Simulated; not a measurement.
C on the Se site in monolayer 1H WSe2

Computed with PBE, PAW (plane waves to 420 eV). The supercell holds 48 host sites (4×4×1 repeats of a cell of 3 atoms), with a 3×3×1 Γ-centred k-point sampling for the final energies. Site at the start: the Se site. Finite-size and sampling errors can reach tenths of an eV here.  Spin–orbit coupling is left out, which matters for these heavy elements. Each state is the lowest found from its start.

Formation energies E_f are those of the neutral cell. Chemical conditions: W-rich (Δμ(Se) = -0.84 eV, Δμ(C) = -0.29 eV, bounded by hexagonal WC; only phases computed here count, gases as isolated molecules at 0 K). Reference phases: C: graphite, Se: trigonal Se.

```csv
charge,moment (μB),point group,largest move off a lattice site (Å),"E_f, W-rich (eV)",above the lowest spin state (eV)
0,not spin-polarised,C3v,0.92,2.40,0.00
0,0.0,C3v,0.92,2.40,0.00
```

Point groups are those of the whole cell at tolerances of 0.03 and 0.1 Å ("near" where only the looser one holds); none is given for unsettled states.

Starting moments that weren't kept: charge 0 began with 2 μB and ended with 0.0.

All states together cost very roughly 10 core-hours.
